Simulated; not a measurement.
We consider wurtzite ZnTe (metastable phase), described by PBEsol-D3(BJ) (PAW).

Run with plane-wave cutoff 520 eV, 12×12×6 k mesh (along the axes of the cell as run), Fermi–Dirac smearing 0.01 eV, scalar-relativistic PAW data made under PBE.

Energies at three volumes about the minimum:

```tsv
V (Å³/atom)	E − E_lowest (meV/atom)
26.346	1.90
26.884	0.00
27.422	1.81
```

Task: Fit a parabola by hand: where is the minimum, and what is the bulk modulus?

Result: Slopes: (0.00 − 1.90)/(26.884 − 26.346) = -3.532 and (1.81 − 0.00)/(27.422 − 26.884) = 3.364 meV/Å³. Curvature E″ = 2 × (3.364 − (-3.532))/(27.422 − 26.346) = 12.818 meV/Å⁶. From the middle of the first interval, the slope vanishes at V0 = 26.6150 − (-3.532)/12.818 = 26.891 Å³/atom. B = V0 E″ = 26.891 × 12.818 meV/Å³ × 0.1602 GPa per meV/Å³ = 55.2 GPa. The full Birch–Murnaghan fit to all volumes gives V0 = 26.881 Å³/atom and B0 = 55.2 GPa.

Shape and atoms are relaxed at each volume.

Note: the bulk modulus comes from volumes at which shape and atoms were relaxed.
